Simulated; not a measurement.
# AgCl: response to strain

The reference is AgCl in the rock salt structure (space group Fm-3m, No. 225; a = 5.6115 Å). Axes: x, y, z lie along the cube axes.

Strains are applied to the cell and any free atomic positions relax.

Calculations: DFT with PBE, PAW potentials and a 420 eV plane-wave cutoff, spin-orbit coupling left out.

Notes on the quantities. energy relative to the base: free energy F; pressure: mean of the normal stresses, compression positive.

```
variant                      volume per atom  energy relative to the base   pressure
---------------------------  ---------------  ---------------------------  ---------
base                                22.09 Å³                   0 meV/atom   0.00 GPa
tensor shear ε_xy = +1.71 %         22.08 Å³                +0.5 meV/atom  -0.01 GPa
tensor shear ε_xy = +1.43 %         22.08 Å³                +0.4 meV/atom   0.00 GPa
tensor shear ε_xy = +0.29 %         22.09 Å³                 0.0 meV/atom   0.00 GPa
tensor shear ε_xy = +0.86 %         22.09 Å³                +0.1 meV/atom   0.00 GPa
tensor shear ε_xy = +0.57 %         22.09 Å³                +0.1 meV/atom   0.00 GPa
tensor shear ε_xy = +1.14 %         22.08 Å³                +0.2 meV/atom   0.00 GPa
tensor shear ε_xy = +2.00 %         22.08 Å³                            ?  -0.01 GPa
```

**Question.** What belongs in the blanks?

**Answer.** 
- tensor shear ε_xy = +2.00 %, energy relative to the base: +0.7 meV/atom

No phonon test of stability was made.
